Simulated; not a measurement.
For AlB2-type NbB2, PBE-D3(BJ) (PAW) gives:

| Item | Result |
|---|---|
| equilibrium lattice constant a | 3.084 Å |
| c axis length | 3.290 Å |

What does r²SCAN-D4 (plane waves, PAW) give for the same quantities?


- lattice constant a: 3.097 Å (grows by 0.4 %)
- lattice parameter c: 3.304 Å (goes up by 0.4 %)

Changes are worked out from the printed values.

Unless a cell is named, each level is at its own relaxed cell (PBE-D3(BJ) 9.03, r²SCAN-D4 9.15 Å³/atom).

The program's density-functional and Hartree–Fock values are scalar-relativistic unless marked +SOC, with PAW data made under PBE.

The program is a first-principles code.
